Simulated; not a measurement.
The reference is PbSe in the rock salt structure (space group Fm-3m, No. 225; a = 6.218 Å). Axes: x, y, z lie along the cube axes.

Method: PBE, scalar-relativistic without spin-orbit coupling, earlier PAW set.

Before the change:

The pressure comes out as -0.1 kbar, the smallest direct gap comes out as 0.44 eV and the valley order is L along ⟨111⟩ 0.44 eV; a point along ⟨110⟩, about 0.6 Å⁻¹ from Γ 1.23 eV.

Now apply this change: biaxial strain −0.55 %, plane normal [111], relaxed out of plane (Cartesian); in-plane vectors clamped, the third vector and the atoms free.

Question: How does this affect the energy relative to the base, pressure, smallest direct gap, out-of-plane strain and valley order?

Answer: The energy rises by 0.4 meV/atom; the pressure (mean of the normal stresses, compression positive) increases by 2.63 kbar, from -0.1 kbar to 2.6 kbar; the smallest direct gap falls by 0.02 eV to 0.42 eV; the out-of-plane strain is +0.54 %; the valley order (the lowest conduction-band minima on the path, energy above the VBM, named in the base's zone) changes from L along ⟨111⟩ 0.44 eV; a point along ⟨110⟩, about 0.6 Å⁻¹ from Γ 1.23 eV to L along [1-1-1] 0.36 eV; L along [111] 0.43 eV; a point along [1-10], about 0.6 Å⁻¹ from Γ 1.14 eV.

Spin-orbit coupling, missing from the scalar runs, can matter with Pb. Stability against distortions was not tested.
